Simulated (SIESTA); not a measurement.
SIESTA run on a (001) slab of KCl (cut from a parent of space group no. 225; 8 atoms in the cell): self-consistent single point.

Method of the run: GGA PBE, numerical atomic orbitals DZP, PseudoDojo PBE standard norm-conserving potentials (rewritten from UPF to PSML) run with SIESTA.

The change in words: vacuum of 7 angstrom (first run: 14 Å). Reference geometry:
```
KCl
1.0
    4.43436     0.00000     0.00000
   -4.43436     4.43436     0.00000
    0.00000     0.00000    23.40668
Cl K
4 4
Direct
  0.00000   0.50000   0.43302
  0.00000   0.00000   0.29906
  0.00000   0.50000   0.70094
  0.00000   0.00000   0.56698
  0.00000   0.00000   0.43302
  0.00000   0.50000   0.29906
  0.00000   0.00000   0.70094
  0.00000   0.50000   0.56698
```

Reference input (self-consistent single point, DFT, GGA PBE, numerical atomic orbitals DZP, PseudoDojo PBE standard norm-conserving potentials (rewritten from UPF to PSML)): XC.functional = GGA; XC.authors = PBE; potentials = PseudoDojo PBE standard; PAO.BasisSize = DZP; PAO.EnergyShift = 0.01 Ry; MeshCutoff = 400 Ry; kgrid.MonkhorstPack = 7 7 1; OccupationFunction = FD; ElectronicTemperature = 20 meV; MaxSCFIterations = 150; SCF.Mixer.Method = Pulay; SCF.Mixer.Weight = 0.2. This run's input differs from it in these lines:

```diff
@@ -14,3 +14,3 @@
     -8.379724048    8.379724048    0.000000000
-     0.000000000    0.000000000   44.232210907
+     0.000000000    0.000000000   31.004124255
 %endblock LatticeVectors
@@ -18,10 +18,10 @@
 %block AtomicCoordinatesAndAtomicSpecies
-    -4.189862024    4.189862024   19.153299270  1
-     0.000000000    0.000000000   13.228084994  1
-    -4.189862024    4.189862024   31.004125913  1
-     0.000000000    0.000000000   25.078734708  1
-     0.000000000    0.000000000   19.153299270  2
-    -4.189862024    4.189862024   13.228084994  2
-     0.000000000    0.000000000   31.004125913  2
-    -4.189862024    4.189862024   25.078734708  2
+    -4.189862024    4.189862024   12.539246006  1
+     0.000000000    0.000000000    6.614047819  1
+    -4.189862024    4.189862024   24.390076436  1
+     0.000000000    0.000000000   18.464692225  1
+     0.000000000    0.000000000   12.539246006  2
+    -4.189862024    4.189862024    6.614047819  2
+     0.000000000    0.000000000   24.390076436  2
+    -4.189862024    4.189862024   18.464692225  2
 %endblock AtomicCoordinatesAndAtomicSpecies
```

The program printed (abridged):

```
        iscf     Eharris(eV)        E_KS(eV)     FreeEng(eV)     dDmax    Ef(eV) dHmax(eV)
   scf:    1    -5076.111607    -5065.830196    -5065.830196  0.471320 -5.694155  2.404529
   scf:    2    -5066.622945    -5066.250565    -5066.250565  0.048601 -5.930273  1.581277
   scf:    3    -5066.653817    -5066.515529    -5066.515529  0.086248 -6.367293  0.399558
   scf:    4    -5066.537521    -5066.529350    -5066.529350  0.024873 -6.565670  0.097997
   scf:    5    -5066.529823    -5066.529984    -5066.529984  0.007203 -3.714995  0.034071
   scf:    6    -5066.530315    -5066.530260    -5066.530260  0.005310 -3.725056  0.026809
   scf:    7    -5066.530357    -5066.530317    -5066.530317  0.002736 -3.713821  0.003836
   scf:    8    -5066.530319    -5066.530318    -5066.530318  0.000178 -3.714074  0.002083
   scf:    9    -5066.530319    -5066.530319    -5066.530319  0.000305 -3.712704  0.000153
   scf:   10    -5066.530319    -5066.530319    -5066.530319  0.000007 -3.712677  0.000089
SCF Convergence by DM+H criterion
max |DM_out - DM_in|         :     0.0000070698
max |H_out - H_in|      (eV) :     0.0000888854
SCF cycle converged after 10 iterations

Using DM_out to compute the final energy and forces

siesta: E_KS(eV) =            -5066.5303

siesta: E_KS - E_eggbox =     -5066.5303

siesta: Atomic forces (eV/Ang):
     1    0.000000   -0.000000   -0.009144
     2    0.000000    0.000000   -0.161403
     3   -0.000000    0.000000    0.161292
     4    0.000000   -0.000000    0.009254
     5    0.000000    0.000000   -0.017173
     6    0.000000   -0.000000    0.007243
     7    0.000000   -0.000000   -0.007345
     8    0.000000   -0.000000    0.017296
   Tot    0.000000   -0.000000    0.000020
   Max    0.161403
   Res    0.046964    sqrt( Sum f_i^2 / 3N )
   Max    0.161403    constrained

   [... lines left out ...]
siesta: FreeEng =     -5066.530319
siesta: Cell volume =        322.613326 Ang**3
siesta:           4.39585615          1.85972847  kBar
   [... lines left out ...]
              0.145

mulliken: Qtot =       64.000

Mulliken Atomic Populations:
Atom #   charge [q] valence [e]  Species
     1    -0.230034    7.230034  Cl
     2    -0.275515    7.275515  Cl
     3    -0.275510    7.275510  Cl
     4    -0.230029    7.230029  Cl
     5     0.158838    8.841162  K
     6     0.346714    8.653286  K
     7     0.346708    8.653292  K
     8     0.158829    8.841171  K
 Total    -0.000000
```

The run converged in 10 iterations. Against the reference run the free energy stays essentially unchanged (within 1 meV/atom), the largest force hardly changes (0.157 to 0.161 eV/Å) and the gap on the mesh goes from 4.939 to 4.600 eV.

The starting cell has typed, rounded lattice constants, without a prior relaxation at this level. The slab is cut from that crystal, and its faces are unrelaxed. Its lattice was rescaled by up to half a per cent. Spin polarisation is off, which suits this non-polar face of closed-shell ions; a gap of a slab can lie between surface states. Values carry the incompleteness of an atom-centred basis. The basis of the alkali or alkaline-earth atoms may lack their empty d shell, which can raise the gap.

Cost on one core of a shared machine: roughly 70 s.
